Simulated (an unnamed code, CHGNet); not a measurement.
# Formation enthalpy of CsCl-type ScPd at several levels of theory

No measured value is used here.

```tsv
level (code)	value (eV/atom)
CHGNet 0.3.0	-0.922
LDA (unnamed code)	-0.922
PBE (unnamed code)	-0.892
PBEsol (unnamed code)	-0.897
r²SCAN (unnamed code)	-0.933
```

Each level is taken at its own relaxed cell. The unnamed code's density-functional and Hartree–Fock values are scalar-relativistic unless marked +SOC, with PAW data made under PBE.

Machine-learned potentials (CHGNet 0.3.0) are trained on DFT data: a solid inside that data is no test of them.

The unnamed code is an electronic-structure program.
